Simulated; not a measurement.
**Point defect Si vacancy in HfSiO4 (I4_1/amd)**

These are PBE, PAW (plane waves to 420 eV) values and carry that method's errors. Cell: 96 sites, 1×1×2; final energies on a 2×2×2 shifted mesh. Site at the start: the Si site. Energies of charged states are corrected for periodic images (point charge plus alignment at distant sites). Dielectric constants: PBE linear response of the host. Host gap at this level: 5.31 eV. Finite-size and sampling errors can reach tenths of an eV here. Levels are measured in PBE's own, too narrow, gap. Spin–orbit coupling is left out, which matters for these heavy elements. Each state is the lowest found from its start.

Formation energies E_f are given with the Fermi level at the valence-band maximum. Chemical conditions: Hf-rich (Δμ(Si) = 0.00 eV, bounded by monoclinic HfO2; only phases computed here count, gases as isolated molecules at 0 K); O-rich (Δμ(Si) = -8.45 eV, bounded by monoclinic HfO2; only phases computed here count, gases as isolated molecules at 0 K); Si-rich (Δμ(Si) = 0.00 eV, bounded by monoclinic HfO2; only phases computed here count, gases as isolated molecules at 0 K). Reference phases: Si: silicon.

Charges from −2 to −4 were run; one beyond them could lie lower near a band edge.

```csv
charge,moment (μB),largest move off a lattice site (Å),image correction with alignment (eV),"E_f, Hf-rich (eV)","E_f, O-rich (eV)","E_f, Si-rich (eV)",above the lowest spin state (eV)
−2,2.0,0.21,0.90,16.25,7.80,16.25,0.00
−2†,not spin-polarised,0.16,0.92,–,–,–,0.49
−3,1.0,0.34,1.67,17.59,9.14,17.59,0.00
−3,1.0,0.33,1.67,17.59,9.14,17.59,0.00
−4,not spin-polarised,0.36,2.63,19.16,10.71,19.16,0.00
```

† A state of higher energy that isn't settled.

Starting moments that weren't kept: charge −3 began with 3 μB and ended with 1.0.

Transition levels above the valence-band maximum: ε(−2/−3) = 1.34 eV; ε(−3/−4) = 1.57 eV. On the lower envelope of the bound states, inside the gap: (−2/−3) at 1.34 eV; (−3/−4) at 1.57 eV.

Flagged in the runs: a doubtful potential alignment, a host whose relaxation on this sampling wasn't shown to rest, a strain field that reaches the edge of the cell.

All states together cost around 12 core-hours (rough).
